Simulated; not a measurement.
The slab is Si(100) surface of dimers buckled in the p(2x2) pattern, one row of 4 dimers, 5 layers, bottom layer H-capped and fixed; cell 7.7 x 15.3 Å; about 6 Å thick over its heavy atoms, 24 atoms held; the lower dihydride is canted and the layers over it are shifted sideways by a few tenths of an Å, alike in all states. Method: PBE-D3(BJ) (plane waves to 420 eV, PAW). k mesh 2 x 1 x 1. The slab states were run without spin polarisation. A thicker slab, a larger cell or a denser mesh can move such energies by a tenth of an eV or more. Energies are static: no zero-point or thermal part. Relaxed states are local minima reached from one prepared geometry each.

Two relaxed structures of one slab, which carries what is left from the product of an earlier step (PH3 dissociates at its P-H bond, P on Si and H on Si (intradimer)). First:

```
atom    x (Å)   y (Å)   z (Å)
------  -----  ------  ------
Si(1)   2.001   4.452   7.177
Si(3)   4.228   4.495   7.877
Si(6)   4.691   2.670   6.427
Si(7)   4.686   6.331   6.416
Si(29)  2.001  12.171   7.175
Si(30)  4.154   8.309   7.584
Si(31)  4.230  12.118   7.867
Si(34)  4.679  10.282   6.406
Si(35)  4.699  13.946   6.415
P(a0)   5.168   8.293   9.623
H(a1)   1.192   8.300   9.020
H(a2)   4.340   7.250  10.149
H(a3)   4.352   9.340  10.162
```

Second:

| atom | x (Å) | y (Å) | z (Å) |
|---|---|---|---|
| Si(1) | 1.719 | 4.486 | 7.459 |
| Si(3) | 4.071 | 4.516 | 7.641 |
| Si(6) | 4.717 | 2.606 | 6.397 |
| Si(7) | 4.728 | 6.510 | 6.559 |
| Si(29) | 1.759 | 12.091 | 7.264 |
| Si(30) | 4.048 | 8.592 | 7.587 |
| Si(31) | 4.093 | 11.826 | 7.558 |
| Si(34) | 4.581 | 10.184 | 6.007 |
| Si(35) | 4.765 | 13.914 | 6.549 |
| P(a0) | 4.580 | 10.224 | 9.266 |
| H(a1) | 1.118 | 8.416 | 9.007 |
| H(a2) | 4.561 | 4.411 | 9.054 |
| H(a3) | 5.976 | 10.232 | 8.913 |

Problem. Which bonds form, break or change markedly between them, and what is the energy change?

Solution. 
```json
[
 {"pair": "Si(3)-H(a2)", "first (Å)": "3.57", "second (Å)": "1.50", "change": "forms"},
 {"pair": "Si(31)-P(a0)", "first (Å)": "4.31", "second (Å)": "2.39", "change": "forms"},
 {"pair": "P(a0)-H(a2)", "first (Å)": "1.43", "second (Å)": "5.82", "change": "breaks"}
]
```
Energy change +0.12 eV without spin polarisation. The second structure leaves single dangling bonds on two separate dimers, at Si(1) and Si(29). Letting their spins polarise could lower its energy, so the sign of this small change isn't settled.
